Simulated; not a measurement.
Li3OCl (antiperovskite; a metastable compound), cell Li24Cl8O8, begun in the crystal structure [in the run: it stayed crystalline; mean temperature 511 K (target 500 K)]; MD at a mean temperature of 511 K and a mean pressure of -0.4 GPa, 2.2 ps sampled (in preparation the cell's shape was held), k-points: Γ only, no spin polarisation or spin-orbit coupling.

Prepared at the same level. The cell wasn't fully relaxed to the target pressure: the run's mean is -0.4 GPa. Nuclei are classical, so zero-point motion is missing. On the run's last frame a denser k-mesh moved the forces by 0.027 eV/Å rms, the static pressure by -0.68 GPa and the free energy by -21 meV/atom, which is about how far such values are converged. Warnings of the run: stress scf threshold loose, symmetry auto disabled.

Question: What first peak of g(Li-Li); first peak of g(Li-O); Kohn-Sham gap at the supercell's Γ point, along the run; O-Li-O angle does r2SCAN give?

Answer: 
| Item | Value |
|---|---|
| first peak of g(Li-Li) | 2.78 Å, height 3.9 |
| first peak of g(Li-O) | 1.94 Å, height 7.9 |
| Kohn-Sham gap at the supercell's Γ point, along the run | mean 4.91 eV, spread 0.12, from 4.34 to 5.16 eV |
| O-Li-O angle | mean 166°, spread 7°, most frequent near 166° |
